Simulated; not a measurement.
System: interstitial Li in wurtzite GaN (charge state +1). All values below come from PBE, PAW (plane waves to 420 eV).

Cell of 72 host sites held at the relaxed PBE lattice; one k-point at (0.125, 0.250, 0.250); Fermi-Dirac width 0.01 eV, spin-restricted; finite-size errors left in. No zero-point or tunnelling terms. The charge state is imposed; whether it is stable for some Fermi level was not computed. Sites that were not tried may lie lower.

Barriers: single points on a 2×2×2 k-point mesh shifted by half a step along c at the bands' geometries.

Relaxed starting cell (atoms counted from 1):

```yaml
crystal:
  lattice:
    - [9.65543, 0.00000, 0.00000]
    - [-4.82771, 8.36185, 0.00000]
    - [0.00000, 0.00000, 10.48619]
  atoms:
    - { symbol: Ga, position: [0.23227, 0.11570, 0.24238] }
    - { symbol: Ga, position: [0.22262, 0.11106, 0.75072] }
    - { symbol: Ga, position: [0.22203, 0.44422, 0.24966] }
    - { symbol: Ga, position: [0.22263, 0.44545, 0.75152] }
    - { symbol: Ga, position: [0.22200, 0.77720, 0.24965] }
    - { symbol: Ga, position: [0.22262, 0.77667, 0.75145] }
    - { symbol: Ga, position: [0.55480, 0.10989, 0.24954] }
    - { symbol: Ga, position: [0.55507, 0.11037, 0.74831] }
    - { symbol: Ga, position: [0.55484, 0.44447, 0.24961] }
    - { symbol: Ga, position: [0.55516, 0.44413, 0.74828] }
    - { symbol: Ga, position: [0.55500, 0.77720, 0.24964] }
    - { symbol: Ga, position: [0.55386, 0.77667, 0.75150] }
    - { symbol: Ga, position: [0.88323, 0.11583, 0.24232] }
    - { symbol: Ga, position: [0.88826, 0.11105, 0.75072] }
    - { symbol: Ga, position: [0.88942, 0.44451, 0.24956] }
    - { symbol: Ga, position: [0.88884, 0.44416, 0.74829] }
    - { symbol: Ga, position: [0.88352, 0.76717, 0.24267] }
    - { symbol: Ga, position: [0.88823, 0.77660, 0.75065] }
    - { symbol: Ga, position: [0.11548, 0.23166, 0.50556] }
    - { symbol: Ga, position: [0.11094, 0.22284, 0.99928] }
    - { symbol: Ga, position: [0.11088, 0.55604, 0.50036] }
    - { symbol: Ga, position: [0.11061, 0.55585, 0.99980] }
    - { symbol: Ga, position: [0.11527, 0.88486, 0.50545] }
    - { symbol: Ga, position: [0.11094, 0.88917, 0.99916] }
    - { symbol: Ga, position: [0.44373, 0.22239, 0.49914] }
    - { symbol: Ga, position: [0.44580, 0.22348, 0.99654] }
    - { symbol: Ga, position: [0.44419, 0.55599, 0.50042] }
    - { symbol: Ga, position: [0.44429, 0.55585, 0.99979] }
    - { symbol: Ga, position: [0.44410, 0.88921, 0.50034] }
    - { symbol: Ga, position: [0.44429, 0.88952, 0.99979] }
    - { symbol: Ga, position: [0.77766, 0.22244, 0.49920] }
    - { symbol: Ga, position: [0.77669, 0.22348, 0.99646] }
    - { symbol: Ga, position: [0.77783, 0.55659, 0.49904] }
    - { symbol: Ga, position: [0.77672, 0.55441, 0.99662] }
    - { symbol: Ga, position: [0.76856, 0.88473, 0.50553] }
    - { symbol: Ga, position: [0.77733, 0.88916, 0.99925] }
    - { symbol: N, position: [0.21816, 0.10923, 0.43629] }
    - { symbol: N, position: [0.22213, 0.11164, 0.93885] }
    - { symbol: N, position: [0.22295, 0.44683, 0.43800] }
    - { symbol: N, position: [0.22199, 0.44498, 0.93921] }
    - { symbol: N, position: [0.22284, 0.77711, 0.43797] }
    - { symbol: N, position: [0.22200, 0.77804, 0.93914] }
    - { symbol: N, position: [0.55513, 0.11123, 0.43754] }
    - { symbol: N, position: [0.55496, 0.11096, 0.93644] }
    - { symbol: N, position: [0.55508, 0.44493, 0.43749] }
    - { symbol: N, position: [0.55507, 0.44510, 0.93645] }
    - { symbol: N, position: [0.55327, 0.77707, 0.43796] }
    - { symbol: N, position: [0.55507, 0.77806, 0.93922] }
    - { symbol: N, position: [0.89028, 0.10940, 0.43624] }
    - { symbol: N, position: [0.88847, 0.11162, 0.93885] }
    - { symbol: N, position: [0.88883, 0.44491, 0.43750] }
    - { symbol: N, position: [0.88907, 0.44512, 0.93644] }
    - { symbol: N, position: [0.89063, 0.78192, 0.43641] }
    - { symbol: N, position: [0.88846, 0.77793, 0.93876] }
    - { symbol: N, position: [0.10999, 0.22021, 0.18921] }
    - { symbol: N, position: [0.11120, 0.22258, 0.69056] }
    - { symbol: N, position: [0.11066, 0.55496, 0.18822] }
    - { symbol: N, position: [0.11117, 0.55528, 0.68816] }
    - { symbol: N, position: [0.11012, 0.88907, 0.18904] }
    - { symbol: N, position: [0.11117, 0.88810, 0.69054] }
    - { symbol: N, position: [0.44886, 0.22426, 0.18538] }
    - { symbol: N, position: [0.44349, 0.22144, 0.68691] }
    - { symbol: N, position: [0.44414, 0.55500, 0.18822] }
    - { symbol: N, position: [0.44393, 0.55527, 0.68821] }
    - { symbol: N, position: [0.44419, 0.88854, 0.18824] }
    - { symbol: N, position: [0.44395, 0.88803, 0.68814] }
    - { symbol: N, position: [0.77516, 0.22419, 0.18529] }
    - { symbol: N, position: [0.77777, 0.22144, 0.68691] }
    - { symbol: N, position: [0.77508, 0.55043, 0.18541] }
    - { symbol: N, position: [0.77779, 0.55573, 0.68685] }
    - { symbol: N, position: [0.77883, 0.88907, 0.18916] }
    - { symbol: N, position: [0.77674, 0.88806, 0.69055] }
    - { symbol: Li, position: [0.99985, 0.00124, 0.36836] }
```
Cell charge +1.

End state 1 differs by these moves (Å; atoms that move under 0.08 Å are left out):

| atom | element | Δx | Δy | Δz |
|---|---|---|---|---|
| 1 | Ga | -0.07 | -0.04 | 0.07 |
| 2 | Ga | 0.06 | 0.04 | 0.05 |
| 13 | Ga | 0.08 | -0.04 | 0.07 |
| 14 | Ga | -0.06 | 0.04 | 0.04 |
| 17 | Ga | 0.00 | 0.09 | 0.06 |
| 18 | Ga | 0.00 | -0.07 | 0.05 |
| 19 | Ga | 0.00 | 0.01 | -0.14 |
| 23 | Ga | 0.01 | 0.00 | -0.14 |
| 35 | Ga | -0.01 | 0.00 | -0.14 |
| 73 | Li | 0.01 | -0.02 | 2.62 |

What forward and backward barriers to end state 1 does PBE, PAW give?

forward 1.16 eV, backward 1.16 eV; at the saddle point atom 73 has neighbours 3 Ga at 2.08; 2 N at 1.90, N at 1.91 Å. The saddle point's order was not checked, and it lies on a symmetry element of the cell, where a band can be held.

End state 2 differs by these moves (Å; atoms that move under 0.08 Å are left out):

```
atom  element     Δx     Δy     Δz
----  -------  -----  -----  -----
1          Ga  -0.07  -0.12   0.00
3          Ga  -0.08   0.04  -0.08
9          Ga   0.08   0.04  -0.08
13         Ga   0.08  -0.04   0.08
17         Ga  -0.01   0.09   0.07
19         Ga  -0.07  -0.11   0.00
23         Ga  -0.06   0.04  -0.07
25         Ga   0.07  -0.03   0.07
27         Ga   0.00   0.08   0.05
35         Ga   0.06   0.04  -0.05
73         Li   1.61   2.79   0.00
```

What forward and backward barriers to end state 2 does PBE, PAW give?

forward 1.24 eV, backward 1.24 eV; at the saddle point atom 73 has neighbours Ga at 1.99, 2 Ga at 2.17; N at 1.76, 2 N at 1.89 Å. The saddle point's order was not checked, and it lies on a symmetry element of the cell, where a band can be held.
